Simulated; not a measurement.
The reference is BeS in the zinc blende structure (space group F-43m, No. 216; a = 4.876 Å). Axes: x, y, z lie along the cube axes.

The change: tensile biaxial strain of 1.25 % in the plane normal to [111], as in epitaxy on a mismatched substrate; the out-of-plane cell vector and the atoms relax.

Method: PBE (PAW; 420 eV plane waves; scalar-relativistic without spin-orbit coupling).

Question: Give the band edges at the high-symmetry points of the new zone, measured from its valence-band maximum.

Answer: 
```json
[
 {"point": "Γ", "valence edge (eV)": "0.00", "conduction edge (eV)": "5.41"},
 {"point": "T", "valence edge (eV)": "-1.14", "conduction edge (eV)": "5.13"},
 {"point": "H₂", "valence edge (eV)": "-3.25", "conduction edge (eV)": "6.34"},
 {"point": "H₀", "valence edge (eV)": "-3.25", "conduction edge (eV)": "6.34"},
 {"point": "L", "valence edge (eV)": "-1.01", "conduction edge (eV)": "5.30"},
 {"point": "S₀", "valence edge (eV)": "-2.11", "conduction edge (eV)": "4.37"},
 {"point": "S₂", "valence edge (eV)": "-2.11", "conduction edge (eV)": "4.37"},
 {"point": "F", "valence edge (eV)": "-2.52", "conduction edge (eV)": "3.11"}
]
```

The gap is 3.11 eV, indirect, Γ → F.

Stability against distortions was not tested. Labels are those of the standard path for the cell's own space group.
